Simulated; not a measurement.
Starting structure for OH on the 1x1 (10-10) surface of wurtzite GaN (cut with top plane Ga + N), one in a 2x1 cell, started at the site 'top Ga #2'.

```xyz
34
Lattice="6.4370 0.0000 0.0000 0.0000 5.2431 0.0000 0.0000 0.0000 28.5000" Properties=species:S:1:pos:R:3 pbc="T T T"
Ga     1.6092     5.3905     9.8846
Ga     4.8277     5.3905     9.8846
N      1.6092     1.9573     9.6229
N      4.8277     1.9573     9.6229
Ga     0.0000     2.5832    10.4285
Ga     3.2185     2.5832    10.4285
N      0.0000     4.5528    10.5107
N      3.2185     4.5528    10.5107
Ga     0.0000     5.2433    12.4420
Ga     3.2185     5.2433    12.4420
N      0.0000     1.9626    12.3899
N      3.2185     1.9626    12.3899
Ga     1.6092     2.5945    13.2937
Ga     4.8277     2.5945    13.2937
N      1.6092     4.5739    13.3201
N      4.8277     4.5739    13.3201
Ga     1.6092     5.2160    15.2063
Ga     4.8277     5.2160    15.2063
N      1.6092     1.9523    15.1799
N      4.8277     1.9523    15.1799
Ga     0.0000     2.6217    16.0580
Ga     3.2185     2.6217    16.0580
N      0.0000     4.5842    16.1101
N      3.2185     4.5842    16.1101
Ga     0.0000     5.2047    18.0715
Ga     3.2185     5.2047    18.0715
N      0.0000     1.9312    17.9893
N      3.2185     1.9312    17.9893
Ga     1.6092     2.7690    18.6154
Ga     4.8277     2.7690    18.6154
N      1.6092     4.5788    18.8771
N      4.8277     4.5788    18.8771
O      0.0000     5.2047    19.9770
H      0.5500     5.2047    20.7770
```

Level of theory: PBE (plane waves to 420 eV, PAW).

Set-up: 34 atoms, 9.3 Å thick at the start under the adsorbate (thin: gaps and levels are the slab's own); mesh 3x4x1; 0.01 eV smearing; dipole correction on; 16 atoms held, the rest relaxed; no symmetry held; spin-polarised, no spin-orbit, no U, no dispersion correction. Held atoms (counted from 1): 1, 2, 3, 4, 5, 6, 7, 8, 9, 10, 11, 12, 13, 14, 15, 16.

Q: Which atoms move most when this structure relaxes, how far, and what energy is gained?

A: the energy falls by 3.69 eV. At the end it is bonded to Ga. In PBE it is, or lies within 0.03 eV of, the lowest of the starts that converged. Moves over a fifth of the largest (Å, atoms counted from 1):

```
atom    Δx    Δy    Δz
----  ----  ----  ----
H34   1.12  2.74  0.53
O33   1.56  2.02  0.68
```

Path of the relaxation:

```csv
step,E − E_final (eV)
1,3.692
6,1.767
11,0.361
16,0.048
21,0.029
27,0.006
34,0.001
42,0.000
```
